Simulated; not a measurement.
Consider KNbO$_{3}$ (space group P4mm, No. 99; a = 3.9695 Å, c = 4.0668 Å).

It is then changed as follows: hydrostatic tension (pressure −2 GPa).

Levels (PAW): PBEsol (420 eV, no spin-orbit coupling); r2SCAN (500 eV, no spin-orbit coupling); HSE06 (420 eV, no spin-orbit coupling).

One geometry, relaxed with PBEsol, under each level:

```csv
level,band gap,lowest conduction level above the VBM at special points,pressure
PBEsol,1.56 eV,Γ 1.56 eV; Z 1.65 eV; X 2.44 eV; R 4.21 eV,-1.99 GPa
r2SCAN,2.00 eV,Γ 2.00 eV; Z 2.09 eV; X 2.85 eV; R 4.59 eV,-0.72 GPa
HSE06,2.89 eV,Γ 2.89 eV; Z 2.99 eV; X 3.79 eV,–
```

Single points use the geometry relaxed with PBEsol. Their cutoffs differ, which shifts pressures a little. The hybrid gap comes from the SCF mesh plus the semilocal run's edge points and a few special points and is an upper bound. Load acts through the strain it causes; cell and atoms are relaxed under it. Stability against distortions was not tested. This is not the structure that KNbO3 has at room temperature and ambient pressure.
